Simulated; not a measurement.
Consider a periodic stack without vacuum, MnP-type NiSi (1 0 0) on wurtzite GaN (0 0 1) (film strained to the substrate, faces as cut): substrate slab Ga12N12, film Ni8Si8, surface cells [[-1, 1], [-1, -1]] and [[0, 1], [-1, 0]], film strained by -4.3 and -0.8 %, faces Ga/N and Si/Si as cut (like faces can put a slab off its formula). Its start:

```yaml
crystal:
  lattice:
    - [5.57373, 0.00089, -0.09981]
    - [0.00008, 3.21839, 0.02860]
    - [-0.49132, -0.81281, 27.65361]
  atoms:
    - { symbol: Ga, position: [0.29316, 0.10920, 0.02849] }
    - { symbol: Ga, position: [0.67641, 0.60730, 0.02996] }
    - { symbol: Ga, position: [0.57970, 0.12527, 0.12497] }
    - { symbol: Ga, position: [0.07982, 0.62471, 0.12250] }
    - { symbol: N, position: [0.24272, 0.12060, 0.09992] }
    - { symbol: N, position: [0.74195, 0.62106, 0.10093] }
    - { symbol: N, position: [0.59282, 0.13820, 0.19570] }
    - { symbol: N, position: [0.09314, 0.63791, 0.19448] }
    - { symbol: Ga, position: [0.26248, 0.14223, 0.21870] }
    - { symbol: Ga, position: [0.76523, 0.64231, 0.21874] }
    - { symbol: Ga, position: [0.61532, 0.15933, 0.31340] }
    - { symbol: Ga, position: [0.11351, 0.65942, 0.31382] }
    - { symbol: N, position: [0.27658, 0.15519, 0.29011] }
    - { symbol: N, position: [0.77714, 0.65513, 0.28982] }
    - { symbol: N, position: [0.62962, 0.17189, 0.38460] }
    - { symbol: N, position: [0.12542, 0.67213, 0.38512] }
    - { symbol: Ga, position: [0.30112, 0.17610, 0.40756] }
    - { symbol: Ga, position: [0.79545, 0.67624, 0.40945] }
    - { symbol: Ga, position: [0.65134, 0.19222, 0.50777] }
    - { symbol: Ga, position: [0.15035, 0.69171, 0.49918] }
    - { symbol: N, position: [0.31757, 0.18806, 0.47806] }
    - { symbol: N, position: [0.80788, 0.68802, 0.48164] }
    - { symbol: N, position: [0.63175, 0.20228, 0.58182] }
    - { symbol: N, position: [0.21030, 0.70240, 0.56785] }
    - { symbol: Ni, position: [0.22376, 0.05885, 0.74542] }
    - { symbol: Ni, position: [0.11092, 0.13183, 0.65685] }
    - { symbol: Ni, position: [0.74320, 0.70679, 0.61941] }
    - { symbol: Ni, position: [0.59559, 0.55048, 0.74744] }
    - { symbol: Si, position: [0.81307, 0.02955, 0.70669] }
    - { symbol: Si, position: [0.31911, 0.20620, 0.59028] }
    - { symbol: Si, position: [0.37476, 0.62807, 0.67817] }
    - { symbol: Si, position: [0.98938, 0.56463, 0.77774] }
    - { symbol: Ni, position: [0.24909, 0.09104, 0.93729] }
    - { symbol: Ni, position: [0.10590, 0.07551, 0.83992] }
    - { symbol: Ni, position: [0.73773, 0.57359, 0.84223] }
    - { symbol: Ni, position: [0.62831, 0.59127, 0.93964] }
    - { symbol: Si, position: [0.84939, 0.08480, 0.90399] }
    - { symbol: Si, position: [0.49253, 0.06603, 0.80826] }
    - { symbol: Si, position: [0.35122, 0.58154, 0.87759] }
    - { symbol: Si, position: [0.01859, 0.59718, 0.97333] }
```

The start was prepared with a machine-learned potential and then 20 earlier steps of this PBE relaxation, so it already lies near the minimum. The result is one local minimum, with the in-plane cell held and forces under 0.04 eV/Å; the film can end far from its bulk form.

These are PBE (plane waves to 420 eV, PAW) values and carry that method's errors. Spin–orbit coupling is left out; the runs are not spin-polarised; PBE gaps are too small against experiment. Its k-point mesh 5×8×1, Fermi–Dirac width 0.05 eV.

### Question
Predict the relaxed interface.

### Answer
The interface area comes out as 17.9 Å² and the period is 27.64 Å. The gaps between the outermost planes at the two interfaces comes out as 0.24 and 1.53 Å and the Ga–Si contacts across the interfaces within 1.22 times the sum of covalent radii is 3, mean 2.61 Å. The N–Si contacts across the interfaces within 1.22 times the sum of covalent radii comes out as 3, mean 1.80 Å, the Ga–Ni contacts across the interfaces within 1.22 times the sum of covalent radii is 2, mean 2.52 Å and the N–Ni contacts across the interfaces within 1.22 times the sum of covalent radii is 2, mean 2.00 Å. The estimate of the barrier is withheld, since the two interfaces are unlike and the slope of the mean potential energy in the substrate comes out as +2.9 MV/cm × e.
